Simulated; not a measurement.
PbI2 (R-3m, No. 166, 6 atoms in the cell; start mp-569595) was calculated with PBEsol (plane waves, PAW).

Run with plane-wave cutoff 520 eV, 8×8×8 k mesh, Fermi–Dirac smearing 0.01 eV, scalar-relativistic PAW data made under PBE.

Cell (relaxed at this level):

```cif
data_I12Pb6
_chemical_formula_sum 'Pb6 I12'
_space_group_name_H-M_alt 'R-3m :H'
_space_group_IT_number 166
_space_group_name_Hall '-R 3 2"'
_cell_length_a 4.54149
_cell_length_b 4.54149
_cell_length_c 42.65402
_cell_angle_alpha 90.000
_cell_angle_beta 90.000
_cell_angle_gamma 120.000
loop_
_atom_site_label
_atom_site_type_symbol
_atom_site_symmetry_multiplicity
_atom_site_Wyckoff_symbol
_atom_site_fract_x
_atom_site_fract_y
_atom_site_fract_z
_atom_site_occupancy
Pb1 Pb 6 c 0.00000 0.00000 0.41709 1
I1 I 6 c 0.00000 0.00000 0.12741 1
I2 I 6 c 0.00000 0.00000 0.29322 1
```
(The calculation used a cell of 6 atoms; values per cell refer to that cell.)

Q: Estimate the band gap that the calculation returns.

A: 
* **band gap**: 2.18 eV

Spin–orbit coupling is not included; with these elements it can move the gap by several tenths of an eV or more.

The computed numbers hold no vibrational or temperature effects.

Cost on a shared machine: roughly 60 core-seconds.

A start named mp-… is a Materials Project structure, which need not be a measured phase.
